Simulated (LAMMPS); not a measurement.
System: HgS (zinc blende), a cell 112 Å long along the (111) normal (3168 atoms) with 65 % of it melted and the whole then held at 990 K and zero normal pressure.

Level of theory: classical MD, pair style sw, file CdTeZnSeHgS0.sw (LAMMPS).

- interface speed (growth positive): 3.0 ± 0.1 m/s
- direction: the crystal grows
- cost: very roughly 29 core-minutes

Potential: file CdTeZnSeHgS0.sw of the LAMMPS distribution; its header cites Zhou, Ward, Martin, van Swol, Cruz-Campa, and D. Zubia, Phys. Rev. B, 88, 085309 (2013).

Caution: at ambient pressure real HgS sublimes or decomposes before or as it melts, so this liquid is the model's. Caution: in nature this polymorph isn't the stable one over the whole range of temperature at this pressure, and short runs keep a crystal in its starting form.

Errors shown are sampling errors alone.

```tsv
t (ps)	crystalline share
0.000	0.347
15.00	0.347
30.00	0.352
45.00	0.359
60.00	0.362
75.00	0.363
90.00	0.374
105.0	0.397
120.0	0.399
135.0	0.413
150.0	0.418
165.0	0.429
180.0	0.433
195.0	0.451
210.0	0.456
225.0	0.460
240.0	0.468
255.0	0.468
270.0	0.482
285.0	0.486
300.0	0.474
315.0	0.477
330.0	0.489
345.0	0.491
360.0	0.507
375.0	0.510
390.0	0.523
405.0	0.536
420.0	0.538
435.0	0.564
450.0	0.569
465.0	0.579
480.0	0.581
495.0	0.606
510.0	0.606
525.0	0.632
540.0	0.636
555.0	0.646
570.0	0.666
585.0	0.671
600.0	0.656
```
